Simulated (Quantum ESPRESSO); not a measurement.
A user runs Quantum ESPRESSO on ZnGa₂O₄ (Fd-3m, 14 atoms in the cell) and asks whether the run is sound. The aim is a self-consistent single point with DFT, PBE, plane waves, PseudoDojo standard norm-conserving (PBE) pseudopotentials.

Cell that was meant: a = 5.8990 Å, b = 5.8990 Å, c = 5.8990 Å, α = 60.00°, β = 60.00°, γ = 60.00°.

Part of the input:

```fortran
    ibrav = 0
    nat = 14
    ntyp = 3
    ecutwfc = 42
    occupations = 'fixed'
    nbnd = 74
/
```

Log, with long lists cut:

```
     Message from routine setup:
     using ibrav=0 with symmetry is DISCOURAGED, use correct ibrav instead
     G-vector sticks info
   [... lines left out ...]
        k(    1) = (   0.0000000   0.0000000   0.0000000), wk =   0.0740741
        k(    2) = (   0.2357023   0.2357023  -0.2357023), wk =   0.5925926
        k(    3) = (   0.4714045   0.0000000   0.0000000), wk =   0.4444444
        k(    4) = (  -0.0000000  -0.4714045   0.4714045), wk =   0.8888889

     Dense  grid:    35845 G-vectors     FFT dimensions: (  48,  48,  48)

     Initial potential from superposition of free atoms

     starting charge     139.9890, renormalised to     140.0000

     negative rho (up, down):  8.271E-04 0.000E+00
     Self-consistent Calculation

     iteration #  1     ecut=    42.00 Ry     beta= 0.70

     negative rho (up, down):  2.424E-04 0.000E+00

     total energy              =   -1698.07051690 Ry
     estimated scf accuracy    <       4.93249409 Ry

     iteration #  2     ecut=    42.00 Ry     beta= 0.70

     negative rho (up, down):  1.420E-04 0.000E+00

     total energy              =   -1699.34203193 Ry
     estimated scf accuracy    <       2.95049704 Ry

     iteration #  3     ecut=    42.00 Ry     beta= 0.70

     negative rho (up, down):  4.323E-05 0.000E+00

     total energy              =   -1699.97694238 Ry
     estimated scf accuracy    <       0.04578641 Ry

   [... 8 blocks of this kind left out ...]

     iteration # 12     ecut=    42.00 Ry     beta= 0.70

     total energy              =   -1699.98818859 Ry
     estimated scf accuracy    <          9.5E-11 Ry

     iteration # 13     ecut=    42.00 Ry     beta= 0.70
     End of self-consistent calculation

     highest occupied, lowest unoccupied level (ev):     9.7800   12.0692

!    total energy              =   -1699.98818859 Ry
     estimated scf accuracy    <          5.5E-12 Ry

     convergence has been achieved in  13 iterations

     Forces acting on atoms (cartesian axes, Ry/au):

     atom    1 type  1   force =     0.00000000   -0.00000000    0.00000000
     atom    2 type  1   force =    -0.00000000    0.00000000   -0.00000000
     atom    3 type  2   force =     0.00000000    0.00000000   -0.00000000
     atom    4 type  2   force =     0.00000000    0.00000000   -0.00000000
     atom    5 type  2   force =    -0.00000000    0.00000000   -0.00000000
   [... lines left out ...]

     Total force =     0.029415     Total SCF correction =     0.000001

          total   stress  (Ry/bohr**3)                   (kbar)     P=    -8408.70
  -0.05716118  -0.00000000   0.00000000        -8408.70       -0.00        0.00
  -0.00000000  -0.05716118  -0.00000000           -0.00    -8408.70       -0.00
   0.00000000  -0.00000000  -0.05716118            0.00       -0.00    -8408.70

   JOB DONE.
```

Problem. Is this run sound? If not, what is wrong?

Solution. The run is not sound. The fault is an energy in the wrong unit. A bare number is read in the key's own unit, and eV, Ry (13.6 eV) and Ha (27.2 eV) lie far apart, so the setting ends up far from the one that was meant. To fix it, convert the value to the unit that the key expects. The run converged in 13 iterations without an error; against the sound input the free energy goes up by 12.7 eV/atom, the pressure goes from 6.75 to -840.9 GPa, the largest force goes from 0.157 to 0.267 eV/Å and the gap on the mesh goes from 2.657 to 2.289 eV.

The sound input it was made from differs as follows (other fixes are possible):
```diff
-    ecutwfc = 42
+    ecutwfc = 85
```

With that input, the run converged in 12 iterations: free energy E − TS -23307.5937 eV; top of the valence band (on the code's own zero) 9.62 eV; gap on the k-point mesh 2.66 eV; pressure 6.75 GPa; largest force (vector length) 0.157 eV/Å (DFT, PBE, plane waves, PseudoDojo standard norm-conserving (PBE) pseudopotentials).

On the sound input: the starting cell comes from a database of computed structures (which also holds hypothetical and non-ambient phases and stackings), without a prior relaxation at this level. With a pressure of about 7 GPa the cell is away from its equilibrium volume at this level.
